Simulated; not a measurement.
**Worked example: self-consistent single point of RuRh (P-6m2, 2 atoms in the cell) in the unnamed code**

Computed with PBEsol, PAW files made with PBE (plane waves; the unnamed code).

Input as run:

Unnamed-code input:
```yaml
# RuRh
crystal:
  lattice:
    - [2.773091, 0.000000, 0.000000]
    - [-1.386546, 2.401568, 0.000000]
    - [0.000000, 0.000000, 4.399382]
  atoms:
    - { symbol: Ru, position: [0.000000, 0.000000, 0.500000] }
    - { symbol: Rh, position: [0.666667, 0.333333, 0.000000] }
kpoints:
  mp_grid: { grid: [9, 9, 5] }
hamiltonian:
  xc: pbesol
  pseudopotentials: { paw: { folder: ./paw }, kind: paw }
scf:
  occupations: { method: fermi_dirac, width: 0.136 }
output:
  forces: true
  eigenvalues: true
  stress: true
```

Log, with long lists cut:

```
WARN the atoms were moved onto the symmetric positions of the space group found under crystal.symmetry.tolerance 1.0e-5 (fractional …
WARN basis.ecutwfc = 420 eV, the default
Pseudopotentials: kind: paw
Pseudopotential: Ru, paw, valence charge 16
Pseudopotential: Rh, paw, valence charge 17
Crystal: 2 atoms, lattice volume = 29.299 Å³
Basis set: ecut = 420 eV, 579 PW (Γ), exchange–correlation on 40×40×60 points (8 copies of the dense FFT grid, shifted against one another)
Bands: 21, of which v1, the nominal top of the filled ones, is band 17 counted from 1 (16 counted from 0)
Symmetry: 12 space group operations
Space group: P-6m2 (ITA 187), of the structure as read, at distance tolerance 3.1e-5 Å
k-points: 36 of 405 (time reversal used)
PAW frozen core: Ru, regenerated for the run's functional, and the local potential with it
PAW frozen core: Rh, regenerated for the run's functional, and the local potential with it
Initial density: superposition of atomic densities (chi_scale 0.1, normalization cell, long waves kept (reshape's long-wave potential 0.00 eV rms))
Initial wavefunctions: pseudopotential atomic-orbital guess
Eigensolver: davidson
Functional: x = pbesol(κ = 0.804, μ = 0.12345679012345678), c = pbesol(β = 0.046)
SCF iter   1: F=—  HF=-12156.642174 eV  |F-HF|=—  |Δ(HF+E_count)|=         —  Δρ=1.31e-1  dr2=5.67e0  ethr=3.10e-3  ⟨swp⟩=4.3  Hψ=2894  notcnv=0
all-band conjugate gradients solve this SCF's bands
preconditioner: auto → none
SCF iter   2: F=—  HF=-12155.610539 eV  |F-HF|=—  |Δ(HF+E_count)|=    1.03e0  Δρ=7.31e-2  dr2=1.92e0  ethr=3.10e-3  ⟨swp⟩=2.5  Hψ=1563  notcnv=0
SCF iter   3: F=—  HF=-12155.166651 eV  |F-HF|=—  |Δ(HF+E_count)|=   4.44e-1  Δρ=5.94e-3  dr2=1.00e-2  ethr=3.10e-3  ⟨swp⟩=2.0  Hψ=1212  notcnv=0
SCF iter   4: F=—  HF=-12155.165688 eV  |F-HF|=—  |Δ(HF+E_count)|=   9.63e-4  Δρ=1.85e-3  dr2=6.62e-4  ethr=3.04e-5  ⟨swp⟩=2.3  Hψ=1566  notcnv=0
SCF iter   5: F=—  HF=-12155.165469 eV  |F-HF|=—  |Δ(HF+E_count)|=   2.18e-4  Δρ=3.80e-4  dr2=1.97e-5  ethr=2.01e-6  ⟨swp⟩=3.0  Hψ=1515  notcnv=0
SCF iter   6: F=—  HF=-12155.165484 eV  |F-HF|=—  |Δ(HF+E_count)|=   1.47e-5  Δρ=7.53e-5  dr2=8.15e-7  ethr=5.96e-8  ⟨swp⟩=2.2  Hψ=1303  notcnv=0
SCF iter   7: F=-12155.165484 eV  HF=-12155.165484 eV  |F-HF|=3.90e-8  |Δ(HF+E_count)|=   2.90e-7  Δρ=1.27e-5  dr2=4.28e-8  ethr=3.03e-10  ⟨swp⟩=5.0  Hψ=3311  notcnv=0
SCF 1 converged in 7 iterations: F = -12155.165484 eV  dr2 = 4.28e-8
SCF converged after 7 iterations
Free energy (F): -12155.165484 eV
Harris-Foulkes:  -12155.165484 eV  (|F-HF|=3.90e-8)
Internal energy: -12154.999824 eV  (E = F + TS)
E sigma→0 (E₀):  -12155.082654 eV
Entropy (-TS):   -0.165660 eV (-82.830 meV/atom)
Fermi energy:    20.946444 eV
--- Per-component energies (eV) ---
  E_band       = -201.379625
  E_kinetic    = 991.461086
  E_local      = -2903.784083  (includes V_loc(G=0)·N_el)
  E_nonlocal   = 714.425456
  E_hartree    = 1018.138798
  E_xc         = -367.641976
  E_vxc        = -464.412725  (∫ρ·V_xc dr)
  E_paw        = -6979.624222  (= ΣΔE_a)
  E_vpaw       = -575.347587  (= ΣTr[D̂ρ^β])
  E_aug_tail   = 0.000698  (compensation charges beyond the density's cutoff)
  E_ewald      = -4628.505078
  E_core_change = 0.529497  (= ΣΔE_core)
  E_smearing   = -0.165660  (= −TS)
  E_closure    = 0.000000  (closes the sum)
  Σ components = -12155.165484   (vs F -12155.165484, Δ=0.00e0)
--- Forces (eV/Å), atoms counted from 1 ---
  atom   1  Ru     0.00000000    -0.00000000     0.00000000
  atom   2  Rh     0.00000000     0.00000000     0.00000000
  max |Σ_I F_I| component: 3.70e-17 eV/Å
--- Stress (GPa, compression-positive) ---
      -22.060479      -0.000000       0.000000
        0.000000     -22.060479       0.000000
        0.000000       0.000000     -21.686451
  P = ⅓ Tr σ = -21.9358 GPa (-219.358 kbar)
  The stress holds the Pulay correction. Without it, at fixed plane waves, as pw.x and ABINIT print it: P = -22.0759 GPa
--- Band table (eV; the first three rows and the last of 36) ---
  k-point 0: bands = ["-57.8593", "-51.9994", "-25.8553", "-25.4909", "-25.4909", "-21.9836", "-21.6470", "-21.6470", "13.1882", "15.1271", "18.1884", "18.1884", "18.3710", "18.9653", "18.9653", "19.1914", "19.1914", "21.4970", "21.4970", "21.8389", "29.6269"]…
  k-point 1: bands = ["-57.8592", "-51.9998", "-25.8444", "-25.4906", "-25.4906", "-21.9990", "-21.6473", "-21.6473", "13.5858", "15.2280", "18.0510", "18.0510", "18.1992", "18.6839", "18.6839", "19.6882", "19.6882", "20.5678", "21.4849", "21.4849", "31.3938"]…
  k-point 2: bands = ["-57.8590", "-52.0004", "-25.8267", "-25.4902", "-25.4902", "-22.0241", "-21.6479", "-21.6479", "14.5767", "15.2878", "17.9180", "17.9734", "17.9734", "18.3370", "18.3370", "18.6930", "20.4112", "20.4112", "21.2881", "21.2881", "34.5821"]…
  k-point 35: bands = ["-57.8023", "-51.9128", "-25.7882", "-25.7762", "-25.7714", "-22.0507", "-22.0403", "-21.9207", "16.4644", "16.4927", "16.6595", "17.1989", "17.9384", "18.3471", "19.3882", "19.7980", "21.2317", "21.6450", "27.7899", [...]
```

The run converged in 7 iterations.

The starting cell comes from a database of computed structures (which also holds hypothetical and non-ambient phases and stackings), without a prior relaxation at this level. Its lattice was rescaled by a random factor within 2.5 % of one. Spin polarisation is off. With a pressure of about -22 GPa the cell is away from its equilibrium volume at this level. The unnamed code's pressure includes its estimate of the finite-basis (Pulay) stress.
